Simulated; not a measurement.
Input:

```
CELL_PARAMETERS angstrom
      2.91019     0.00000     0.00000
     -1.45509     2.52030     0.00000
      0.00000     0.00000     2.85938
ATOMIC_POSITIONS crystal
  Ta 0.00000 0.00000 0.50000
  N  0.66667 0.33333 0.00000
```

Calculation: PBEsol, rigid bands (plane waves, PAW, scalar-relativistic). Condition of this run: hydrostatic pressure 5 GPa (the target of the relaxation). How the cell was made: cell and atoms relaxed with PBEsol, then loaded as said.

Question: Is this a good metal at this level?

Answer: No. No gap is resolved, and few carriers conduct, as in a semimetal or a zero-gap semiconductor. N(E_F) = 0.067 states/eV a cell at 300 K and the Drude plasma energy along the best axis is 1.17 eV, against 9 to 13 eV for Cu, Ag and Al at such levels.

Spin-orbit coupling is left out; it can open or close a small gap.
